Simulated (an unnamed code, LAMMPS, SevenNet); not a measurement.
# Bulk modulus of fluorite ZrO₂ (high-temperature phase): levels of theory against measurement

Reference value: 248 GPa (measured, room temperature, yttria-stabilised, extrapolated to 0 % yttrium; as tabulated in Shin et al. (2018), arXiv:1708.09424).

```tsv
level (code)	value (GPa)	cell (Å³/atom)	difference (%)
ionic model grimes2000 (shell model, LAMMPS)	326	11.16	+31
SevenNet-l3i5	233	11.38	-6.0
LDA (unnamed code)	271	10.58	+9.3
BLYP (unnamed code)	224	11.49	-9.7
PBE (unnamed code)	236	11.16	-4.8
PBE-D4 (unnamed code)	242	10.99	-2.4
r²SCAN-D4 (unnamed code)	259	10.92	+4.4
HSE06-D3(BJ) (unnamed code)	274	10.65	+10.5
Hartree–Fock (unnamed code)	280	11.07	+12.9
```

The reference is not for a static lattice or low temperature, so close values are not ranked against it. Off by more than 20 %, or 28 % on the side where a correction would as a rule narrow the miss (bounds picked here): ionic model grimes2000 (+31 %).

The measured value isn't corrected to a static lattice, so vibrations enter the comparison. A static lattice is as a rule stiffer than a warm one, by over a tenth in soft solids.  LDA, BLYP, PBE, PBE-D4, r²SCAN-D4, HSE06-D3(BJ), Hartree–Fock: symmetry holds this phase in the static calculation, where it need not be a minimum. Each level is taken at its own relaxed cell. Cutoffs and k meshes differ between the levels. The unnamed code's density-functional and Hartree–Fock values are scalar-relativistic unless marked +SOC, with PAW data made under PBE.

Empirical potentials (ionic model grimes2000) are fitted to chosen data: where that held the value shown, agreement is built in, and what lay outside the fit can be far off. Machine-learned potentials (SevenNet-l3i5) are trained on DFT data: a solid inside that data is no test of them.

Differences are worked out from the printed values.

The unnamed code is an electronic-structure program.
